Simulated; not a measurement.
A structure of polar orthorhombic HfO2 with Ba and one O vacancy, 48 sites off equilibrium:

```xyz
47
Lattice="10.7436 0.0277 0.0278 0.0265 10.1495 0.0161 0.0134 0.0081 5.1663" Properties=species:S:1:pos:R:3 pbc="T T T"
Ba     2.6278     4.1201     1.2571
Hf     3.0027     8.9132     1.3948
Hf     8.2236     3.6909     1.3835
Hf     8.1809     8.9178     1.4445
Hf     5.1683     3.7487     4.0038
Hf     5.2694     8.8462     3.9905
Hf    10.6003     3.7036     3.8727
Hf    10.5406     8.8869     4.0598
Hf     2.5371     1.3921     3.9303
Hf     2.5754     6.6364     3.7739
Hf     7.8435     1.4089     3.9547
Hf     7.9283     6.4399     4.0041
Hf     0.1920     1.3129     1.3800
Hf    -0.0390     6.4986     1.4447
Hf     5.4677     1.4736     1.3623
Hf     5.7087     6.4046     1.4470
O      4.9523     4.7924     0.6898
O      4.7458     9.8174     0.6527
O     10.3267     4.8032     0.5113
O     10.0138     9.8325     0.6476
O      3.3923     4.8433     3.7510
O      3.4937     9.8136     3.2073
O      8.9071     4.8313     3.1084
O      8.8256     9.8840     3.2400
O      0.7900     0.1601     3.0791
O      0.8534     5.3437     2.9983
O      6.1274     0.3390     3.1897
O      6.2118     5.4167     3.2515
O      1.9197     0.1863     0.4742
O      7.3186     0.3794     0.5983
O      7.5381     5.4499     0.6576
O      1.3354     2.5774     2.6713
O      1.5436     7.7288     2.3527
O      6.8400     2.7535     2.6360
O      6.9151     7.8383     2.7270
O      1.0875     2.5047    -0.0507
O      1.0506     7.3764    -0.1458
O      6.5992     2.7627     0.0691
O      6.5573     7.7848     0.1087
O      4.0013     2.2193    -0.0006
O      3.7687     7.4768     0.0722
O      9.2145     2.4646     0.0162
O      9.1635     7.5156     0.2114
O      4.1615     2.3978     2.6757
O      4.2537     7.4309     2.6560
O      9.4795     2.3533     2.6033
O      9.5329     7.5030     2.8154
```

Method: PBE (plane waves to 420 eV, PAW). Scalar-relativistic, without spin–orbit coupling. Its k-point mesh 2×2×4, Fermi–Dirac width 0.01 eV.

What forces act on the atoms (eV/Å, in the order given), and what is the pressure?


```
atom      Fx      Fy      Fz
----  ------  ------  ------
Ba1   -0.053   0.020   0.011
Hf2    0.013   0.041   0.100
Hf3    0.023   0.026  -0.033
Hf4   -0.001  -0.033   0.073
Hf5   -0.016  -0.036   0.023
Hf6    0.007   0.003   0.023
Hf7   -0.024  -0.050  -0.002
Hf8    0.060  -0.017   0.091
Hf9    0.009  -0.002  -0.032
Hf10  -0.059   0.130  -0.037
Hf11   0.007  -0.005   0.000
Hf12   0.043   0.010   0.018
Hf13   0.063   0.012  -0.029
Hf14   0.094   0.049  -0.106
Hf15   0.036  -0.063  -0.009
Hf16  -0.024   0.003   0.025
O17    0.098   0.011  -0.077
O18   -0.043  -0.013  -0.007
O19   -0.017  -0.032  -0.005
O20   -0.045   0.013   0.027
O21    0.098  -0.044   0.002
O22   -0.039   0.011  -0.002
O23   -0.059  -0.011   0.005
O24    0.032   0.035   0.019
O25    0.017   0.026   0.021
O26    0.070   0.023  -0.012
O27   -0.023  -0.002  -0.020
O28   -0.040  -0.038  -0.013
O29   -0.044   0.040   0.054
O30   -0.026   0.096  -0.035
O31   -0.019  -0.035   0.011
O32   -0.082  -0.084   0.044
O33   -0.062  -0.018  -0.003
O34    0.012   0.007  -0.002
O35   -0.032  -0.036  -0.014
O36   -0.027  -0.038  -0.011
O37   -0.071  -0.031   0.003
O38    0.033   0.011  -0.017
O39    0.042  -0.006   0.010
O40    0.040   0.022   0.001
O41    0.031  -0.013  -0.059
O42   -0.001  -0.007  -0.021
O43    0.083   0.027  -0.015
O44    0.025   0.038   0.045
O45   -0.067  -0.044  -0.021
O46   -0.003  -0.011   0.014
O47   -0.058   0.016  -0.043
```

Pressure: 0.45 GPa.
